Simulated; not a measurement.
What biaxial strain −2.50 %, plane normal [111], relaxed out of plane does to AgCl

The reference is AgCl in the rock salt structure (space group Fm-3m, No. 225; a = 5.6115 Å). Axes: x, y, z lie along the cube axes.

The change: compressive biaxial strain of 2.50 % in the plane normal to [111], as in epitaxy on a mismatched substrate; the out-of-plane cell vector and the atoms relax.

Level of theory: PBE/PAW, scalar-relativistic without spin-orbit coupling. k-mesh 10×10×10 (Γ-centred); smearing 0.05 eV (Fermi–Dirac).

- Volume per atom = 21.78 Å³ (base 22.09 Å³)
- Space group = R-3m (No. 166) (base Fm-3m (No. 225))
- Shortest interatomic distance = 2.795 Å (base 2.806 Å)
- Energy relative to the base (free energy F) = +2.7 meV/atom
- Pressure (mean of the normal stresses, compression positive) = 5.2 kbar (base 0.0 kbar)
- Band gap = 0.86 eV (base 0.92 eV)
- Gap character = indirect, L → Γ
- Smallest direct gap = 2.92 eV (base 2.88 eV)
- Electron mass = 0.27 mₑ (at Γ) (base 0.27 mₑ (at Γ))
- Out-of-plane strain = +3.73 %
- Ratio −ε⊥/ε∥ = 1.49
- Mean in-plane stress (compression positive) = +0.8 GPa

Effective masses come from finite differences of ±0.01 Å⁻¹. No phonon test of stability was made. k-point labels follow each cell's own Brillouin zone.
